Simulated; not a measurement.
Consider As2Se3 in a C2/m polymorph (No. 12), not the layered P2₁/c phase found at ambient conditions.

```cif
data_As4Se6
_chemical_formula_sum 'As4 Se6'
_space_group_name_H-M_alt 'P 1'
_space_group_IT_number 1
_cell_length_a 6.92207
_cell_length_b 6.92207
_cell_length_c 9.26834
_cell_angle_alpha 95.282
_cell_angle_beta 95.282
_cell_angle_gamma 31.300
loop_
_space_group_symop_operation_xyz
  'x, y, z'
loop_
_atom_site_label
_atom_site_type_symbol
_atom_site_fract_x
_atom_site_fract_y
_atom_site_fract_z
_atom_site_occupancy
As1 As 0.38331 0.38331 0.55459 1
As2 As 0.61669 0.61669 0.44541 1
As3 As 0.79924 0.79924 0.86055 1
As4 As 0.20076 0.20076 0.13945 1
Se1 Se 0.96703 0.96703 0.70986 1
Se2 Se 0.03297 0.03297 0.29014 1
Se3 Se 0.22174 0.22174 0.66005 1
Se4 Se 0.77826 0.77826 0.33995 1
Se5 Se 0.62648 0.62648 0.96580 1
Se6 Se 0.37352 0.37352 0.03420 1
```

Calculations: PBEsol (plane waves to 420 eV, PAW, no spin-orbit coupling).

One change was made to it. Results:

```csv
quantity,base,after
gap character,"indirect, k = (0.111, 0.111, 1/4) in the run's primitive reciprocal basis → M₂","indirect, k = (0.111, 0.111, 1/4) in the run's primitive reciprocal basis → Y₂"
smallest direct gap,0.62 eV,0.47 eV
shortest interatomic distance,2.449 Å,2.672 Å
band gap,0.55 eV,0.27 eV
density,5.59 g/cm³,6.42 g/cm³
```

**Question.** What was done to the base?
(A) As → Bi
(B) Se → Te
(C) Se → O

**Answer.** B, Se → Te. For comparison, the band gap in the other runs: Se → O gives 2.63 eV; As → Bi gives 0.83 eV.

With Bi and Te present, leaving out spin-orbit coupling can change the band edges. Whether these cells are dynamically stable was not tested. As relaxed here, As2O3 and Bi2Se3 are hypothetical phases, not in the database extracts checked. As2O3 changed shape or symmetry markedly on relaxing and may have left the parent's structure type. The zero or small gap of Te3As2 can change with the level of theory.

The program is a first-principles code.
